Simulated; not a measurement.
## Response to strain in BaTiO3

Take BaTiO$_{3}$ (space group P4mm, No. 99) as the base.

```yaml
crystal:
  lattice:
    - [3.98510, 0.00000, 0.00000]
    - [0.00000, 3.98510, 0.00000]
    - [0.00000, 0.00000, 4.20426]
  atoms:
    - { symbol: Ti, position: [0.50000, 0.50000, 0.45787] }
    - { symbol: Ba, position: [0.00000, 0.00000, 0.94066] }
    - { symbol: O, position: [0.50000, 0.50000, 0.88874] }
    - { symbol: O, position: [0.50000, 0.00000, 0.40937] }
    - { symbol: O, position: [0.00000, 0.50000, 0.40937] }
```

Cartesian axes are those of the cell as printed.

Strains are applied to the cell and any free atomic positions relax.

The values are results of DFT with PBE, PAW potentials and a 420 eV plane-wave cutoff, no spin-orbit coupling, earlier PAW set, not measurements.

Candidates:
(a) isotropic strain −2.34 %
(b) strain tensor (xx, yy, zz, yz, xz, xy) = (+0.23, −0.63, +1.02, +1.33, +0.32, −1.00) %
(c) uniaxial strain ε_yy = −2.96 %

Notes on the quantities. energy relative to the base: free energy F.

Task: Order them by energy relative to the base, highest first.

Result: (a) isotropic strain −2.34 % (+28 meV/atom), (c) uniaxial strain ε_yy = −2.96 % (+10 meV/atom), (b) strain tensor (xx, yy, zz, yz, xz, xy) = (+0.23, −0.63, +1.02, +1.33, +0.32, −1.00) % (+3.7 meV/atom)

Stability against distortions was not tested. The final runs are not spin-polarised.
